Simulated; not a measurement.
H2O on several surfaces, from the starting site that PBE finds strongest, against H2O(g): adsorption energy (eV) by functional, in the program (plane waves, PAW). The sites named are where the molecule started; it could move while relaxing, and on Co it went from the bridge to the top of one atom. All structures are PBE's; the other columns are single points with references at the same level. No spin-orbit coupling, Hubbard U or dispersion.

Host crystal: rock-salt TiC, a metal or without a clear band gap (PBE).

```
system                                                                                     PBE   RPBE  r2SCAN
---------------------------------------------------------------------------------------  -----  -----  ------
fcc Ni, ferromagnetic (111), hollow Ni-Ni-Ni over Ni at depth 2.0 Å, 21 Å² an adsorbate  -0.23   0.00       –
hcp Co, ferromagnetic (0001), bridge Co-Co, 22 Å² an adsorbate                           -0.22  -0.01       –
hcp Ti (0001), hollow Ti-Ti-Ti, 30 Å² an adsorbate                                       -0.67  -0.39       …
fcc Ag (111), top Ag, 30 Å² an adsorbate                                                 -0.13   0.00       …
fcc Cu (100), top Cu, 26 Å² an adsorbate                                                 -0.20  -0.02   -0.33
rock-salt TiC (100) (cut with C + Ti on top), top Ti, 38 Å² an adsorbate                 -0.43  -0.22       …
```

Problem. Complete the blanks.

Solution. 
- hcp Ti (0001), hollow Ti-Ti-Ti, 30 Å² an adsorbate, r2SCAN: -0.91
- fcc Ag (111), top Ag, 30 Å² an adsorbate, r2SCAN: -0.23
- rock-salt TiC (100) (cut with C + Ti on top), top Ti, 38 Å² an adsorbate, r2SCAN: -0.57

The rows are a random draw from the class, without slabs that broke up and higher cuts of a face. Mean shift from PBE over these rows: RPBE 0.21 eV (from 0.13 to 0.27, 6 rows); r2SCAN -0.15 eV (from -0.24 to -0.10, 4 rows).

The program is a quantum-chemistry and plane-wave code.
